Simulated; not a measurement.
**Thickness series in MgS**

The reference is MgS in the rock salt structure (space group Fm-3m, No. 225; a = 5.230 Å). Axes: x, y, z lie along the cube axes.

Free-standing slabs (2 atom(s) a layer) normal to the z axis with 15 Å of vacuum; in-plane cell held at bulk.

Calculations: unnamed code, PBE, PAW, cutoff 420 eV, no SOC.

Computed cases, in order: 1 layer; 2 layers; 3 layers; 4 layers; 5 layers; 6 layers; 7 layers.

Between which two neighbouring cases does the gap turn between direct and indirect?

Between 1 layer (2.12 eV, direct at M) and 2 layers (3.20 eV, indirect, Γ–X (64 % along) → Γ). The whole series: 1 layer: 2.12 eV, direct at M; 2 layers: 3.20 eV, indirect, Γ–X (64 % along) → Γ; 3 layers: 2.75 eV, indirect, Γ–X (45 % along) → M; 4 layers: 2.91 eV, indirect, Γ → M; 5 layers: 2.72 eV, indirect, Γ → M; 6 layers: 2.78 eV, indirect, Γ → M; 7 layers: 2.70 eV, indirect, Γ → M.

Whether these cells are dynamically stable was not tested. Labels are those of the standard path for the cell's own space group.
